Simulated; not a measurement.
```yaml
crystal:
  lattice:
    - [3.95778, 0.00042, -0.02233]
    - [0.00039, 3.96007, 0.17918]
    - [-1.81329, 2.63731, 29.27653]
  atoms:
    - { symbol: Ge, position: [0.13183, 0.12035, 0.07614] }
    - { symbol: Ge, position: [0.65804, 0.06829, 0.12778] }
    - { symbol: Ge, position: [0.22885, 0.92716, 0.26959] }
    - { symbol: Ge, position: [0.75420, 0.87633, 0.32016] }
    - { symbol: Ge, position: [0.32580, 0.73519, 0.46197] }
    - { symbol: Ge, position: [0.85160, 0.68310, 0.51363] }
    - { symbol: Si, position: [0.68182, 0.52033, 0.17581] }
    - { symbol: Si, position: [0.10903, 0.66815, 0.02816] }
    - { symbol: Si, position: [0.77803, 0.32831, 0.36819] }
    - { symbol: Si, position: [0.20477, 0.47518, 0.22156] }
    - { symbol: Si, position: [0.87749, 0.13529, 0.56158] }
    - { symbol: Si, position: [0.30082, 0.28317, 0.41394] }
    - { symbol: La, position: [0.42432, 0.54683, 0.64969] }
    - { symbol: B, position: [0.91225, 0.07309, 0.62459] }
    - { symbol: B, position: [0.93919, 0.01705, 0.67948] }
    - { symbol: La, position: [0.49717, 0.40168, 0.79488] }
    - { symbol: B, position: [0.96125, 0.67168, 0.72339] }
    - { symbol: B, position: [0.96128, 0.27470, 0.72342] }
    - { symbol: B, position: [0.26163, 0.97375, 0.72291] }
    - { symbol: B, position: [0.66034, 0.97369, 0.72295] }
    - { symbol: B, position: [0.98272, 0.93023, 0.76631] }
    - { symbol: B, position: [0.01152, 0.87312, 0.82345] }
    - { symbol: La, position: [0.57014, 0.25655, 0.94008] }
    - { symbol: B, position: [0.03297, 0.52867, 0.86634] }
    - { symbol: B, position: [0.03300, 0.13169, 0.86636] }
    - { symbol: B, position: [0.33385, 0.82966, 0.86683] }
    - { symbol: B, position: [0.73253, 0.82963, 0.86683] }
    - { symbol: B, position: [0.05495, 0.78633, 0.91028] }
    - { symbol: B, position: [0.08339, 0.73030, 0.96516] }
```

The first 12 atoms are the substrate (Si4Ge4), the rest the film (LaB6).

Method: PBE (plane waves to 420 eV, PAW). Scalar-relativistic, without spin–orbit coupling; the runs are not spin-polarised; PBE gaps are too small against experiment. Its k-point mesh 8×8×1, Fermi–Dirac width 0.05 eV.

Q: Describe the bonding at the interfaces and give the barriers.

A: A periodic stack without vacuum, LaB6 (0 0 1) on Si0.5Ge0.5, ordered in pairs of (001) planes (0 0 1) (film strained to the substrate, faces as cut): substrate slab Ge6Si6, film La3B14, surface cells [[-1, -1], [1, 0]] and [[0, 1], [-1, 0]], film strained by -4.7 and -4.6 %, faces Si/Si and B/B as cut (like faces can put a slab off its formula).
| Item | Value |
|---|---|
| interface area | 15.7 Å² |
| period | 29.12 Å |
| gaps between the outermost planes at the two interfaces | 1.83 and 1.83 Å |
| La–Si contacts across the interfaces within 1.22 times the sum of covalent radii | 8, mean 3.80 Å |
| B–Si contacts across the interfaces within 1.22 times the sum of covalent radii | 2, mean 1.83 Å |
| hole barrier (PBE) | 0.15 eV |
| electron barrier (PBE) | 0.11 eV |
